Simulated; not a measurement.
## ZnSiP2, response to strain

The reference is ZnSiP₂ in the chalcopyrite structure (space group I-42d, No. 122; a = 5.419 Å, c = 10.539 Å). Axes: x, y, z lie along a, b, c of the conventional cell.

Strains are applied to the cell and any free atomic positions relax.

Level of theory: PBE, PAW, 420 eV (no SOC).

Candidates:
(a) tensor shear ε_xy = +1.74 %
(b) strain tensor (xx, yy, zz, yz, xz, xy) = (−0.18, +1.11, −0.25, +0.55, +0.74, −0.27) %
(c) isotropic strain +3.93 %

Notes on the quantities. energy relative to the base: free energy F.

**Question.** Order them by energy relative to the base, lowest first.

**Answer.** (b) strain tensor (xx, yy, zz, yz, xz, xy) = (−0.18, +1.11, −0.25, +0.55, +0.74, −0.27) % (+2.3 meV/atom), (a) tensor shear ε_xy = +1.74 % (+4.9 meV/atom), (c) isotropic strain +3.93 % (+62 meV/atom)

Whether these cells are dynamically stable was not tested.
